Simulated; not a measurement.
We look at the surface energy of the Hf(0001) slab, the mean of its two faces. Reaction: 9 Hf (hcp) → cell A.

Cell A: a slab of Hf (hcp, P6₃/mmc) cut along (0001), 9 atoms, hexagonal cell of 3.20 Å (8.9 Å²), symmetry P-6m2, 20.1 Å thick under 16 Å of vacuum, in-plane vectors held at the crystal's; planes from bottom to top: Hf × 9; all atoms within 0.5 Å of the crystal's sites, so no reconstruction; spin state with PBE: run without spin, k-point mesh 17×17×1.
```yaml
crystal:
  lattice:
    - [3.20396, 0.00000, 0.00000]
    - [1.60198, 2.77471, 0.00000]
    - [0.00000, 0.00000, 36.30968]
  atoms:
    - { symbol: Hf, position: [0.00000, 0.00000, 0.22344] }
    - { symbol: Hf, position: [0.66667, 0.66667, 0.28894] }
    - { symbol: Hf, position: [0.00000, 0.00000, 0.36081] }
    - { symbol: Hf, position: [0.66667, 0.66667, 0.43000] }
    - { symbol: Hf, position: [0.00000, 0.00000, 0.50000] }
    - { symbol: Hf, position: [0.66667, 0.66667, 0.57000] }
    - { symbol: Hf, position: [0.00000, 0.00000, 0.63919] }
    - { symbol: Hf, position: [0.66667, 0.66667, 0.71106] }
    - { symbol: Hf, position: [0.00000, 0.00000, 0.77656] }
```

Reference: Hf (hcp, P6₃/mmc), 2 atoms in the cell, a perfect crystal on lattice vectors that match the other cells', k-point mesh 17×17×9 on the run's own vectors.

Computed with an electronic-structure code (plane waves, PAW), its PAW set soft_1, cutoff 420 eV, 500 eV for r2SCAN. The structures are at rest with PBE, within the held lattices; other levels are single points on them. Neutral cells; Fermi-Dirac smearing of at most 0.10 eV in the solids, energies taken to zero width. The lattices are those relaxed with PBE, so at other levels the solids can be strained, which adds to the spread. A dispersion term (D3(BJ), or D4 for r2SCAN) was computed beside these levels and is taken off wherever the name lacks it. No zero-point or thermal terms. Cells are local rest points, mostly with their start's symmetry. Spin-orbit coupling is left out. No correction for cell size.

Task: What value does r2SCAN give?

Result: 1.95 J/m², for 9 Hf (hcp) → cell A.

Task: What do the other levels give, and how wide is the spread?

Result: 
```csv
Functional,value (J/m²),less r2SCAN
PBE,1.73,-0.22
```

The levels span 0.22 J/m², from PBE (1.73) to r2SCAN (1.95).

The program is a quantum-chemistry and plane-wave code.
